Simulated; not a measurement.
**Energy of PdGe2 (space group No. 63) less that of PdGe2 (space group No. 225), by level of theory**

Both crystals are hypothetical: Pd and Ge were put into known structure types (No. 63 was started from the C49, or ZrSi2, type; No. 225 is the fluorite type) and relaxed. No measured value is used here.

| level (code) | value (meV/atom) |
|---|---|
| PBE | 134 |
| PBEsol | 131 |
| PBE-D3(BJ) | 97 |

Each level is taken at its own relaxed cell. The program's density-functional and Hartree–Fock values are scalar-relativistic unless marked +SOC, with PAW data made under PBE.

The program is an electronic-structure code.
